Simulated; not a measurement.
**CsSnI3: response to strain**

Base system: CsSnI₃ in the cubic perovskite structure (space group Pm-3m, No. 221; a = 6.2713 Å).

Strains are applied to the cell and any free atomic positions relax.

The values are results of PBE (plane waves to 420 eV, PAW, no SOC), not measurements.

Notes on the quantities. energy relative to the base: free energy F.

```csv
isotropic strain (%),energy relative to the base (meV/atom)
0,0.0
0.6,0.2
1.2,1.8
1.8,4.9
2.4,?
3,14.8
```

### Question
Fit ΔE = Aε² + Bε³ (ε in %) to the rows shown and predict the withheld row.

### Answer
Least squares on the printed values gives A = 1.18 and B = 0.16 meV/atom (largest residual 0.3 meV/atom); this predicts 8.9 meV/atom, and the run gives 9.2 meV/atom, 0.3 higher.

Stability against distortions was not tested. Many cubic perovskites are stable only at high temperature; tilts and polar distortions were not tested.

The program is a quantum-chemistry and plane-wave code.
